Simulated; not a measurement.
Subject: the surface energy of the Y(0001) slab, the mean of its two faces. Reaction: 9 Y (hcp) → cell A.

Cell A: a slab of Y (hcp, P6₃/mmc) cut along (0001), 9 atoms, hexagonal cell of 3.65 Å (11.6 Å²), symmetry P-6m2, 22.7 Å thick under 16 Å of vacuum, in-plane vectors held at the crystal's; planes from bottom to top: Y × 9; all atoms within 0.5 Å of the crystal's sites, so no reconstruction; spin state with PBE: run without spin, k-point mesh 15×15×1.
```yaml
crystal:
  lattice:
    - [3.65250, 0.00000, 0.00000]
    - [1.82625, 3.16315, 0.00000]
    - [0.00000, 0.00000, 38.20414]
  atoms:
    - { symbol: Y, position: [0.00000, 0.00000, 0.20310] }
    - { symbol: Y, position: [0.66667, 0.66667, 0.27566] }
    - { symbol: Y, position: [0.00000, 0.00000, 0.35078] }
    - { symbol: Y, position: [0.66667, 0.66667, 0.42534] }
    - { symbol: Y, position: [0.00000, 0.00000, 0.50000] }
    - { symbol: Y, position: [0.66667, 0.66667, 0.57466] }
    - { symbol: Y, position: [0.00000, 0.00000, 0.64922] }
    - { symbol: Y, position: [0.66667, 0.66667, 0.72434] }
    - { symbol: Y, position: [0.00000, 0.00000, 0.79690] }
```

Reference: Y (hcp, P6₃/mmc), 2 atoms in the cell, a perfect crystal on lattice vectors that match the other cells', k-point mesh 15×15×8 on the run's own vectors.

Computed with an electronic-structure code (plane waves, PAW), the program's default PAW set, cutoff 420 eV. The structures are at rest with PBE, within the held lattices. Neutral cells; Fermi-Dirac smearing of at most 0.10 eV in the solids, energies taken to zero width. A dispersion term (D3(BJ), or D4 for r2SCAN) was computed beside these levels and is taken off wherever the name lacks it. No zero-point or thermal terms. The structures are the rest points that the relaxations reached, not proven lowest. No correction for cell size.

**Question.** Give the value at the level PBE.

**Answer.** 1.00 J/m², for 9 Y (hcp) → cell A.

The program is a first-principles code.
